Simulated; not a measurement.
## NH3 on the 1x1 (01-12) surface of corundum (cut with top plane 2 O), one in a 1x1 cell, started at the site 'over O at depth 0.9 Å'

Host crystal: corundum, with a band gap (PBE, scalar-relativistic without spin-orbit coupling).

Computed with PBE with D3(BJ) dispersion (plane waves to 420 eV, PAW).

Slab: 34 atoms, 9.1 Å thick at the start under the adsorbate (thin: gaps and levels are the slab's own); k 4x4x1, smearing 0.01 eV, dipole-corrected; 14 atoms held, the rest relaxed; no symmetry held; no spin, no spin-orbit, no U. At the end it is bonded to Al. In D3-corrected PBE it is, or lies within 0.03 eV of, the lowest of the starts that converged.

```json
{
  "adsorption energy against NH3(g)": "-1.55 eV",
  "gap_of_the_slab_on_its_k_mesh": "2.94 eV",
  "highest_filled_level_below_the_top_vacuum_level": "3.89 eV",
  "change_of_the_step_from_the_bottom_to_the_top_vacuum_level_against_the_clean_slab": "-2.43 eV",
  "energy_released_by_relaxation": "3.40 eV",
  "height of the binding atom over the mean of the host atoms within 0.3 Å of the top one": "1.438 Å",
  "nearest_host_atoms_of_the_binding_atom": "Al at 2.01 Å, O at 2.75 Å, O at 2.77 Å",
  "largest_move_of_a_host_atom": "0.12 Å",
  "caution": "the clean host was not checked against rearrangement in a larger or rattled cell",
  "note": "in the relaxation the adsorbate left its starting site by 1.3 Å",
  "cost": "around 19 core-minutes (rough)"
}
```

A negative adsorption energy means that the adsorbate is more stable on the surface than in its reference.
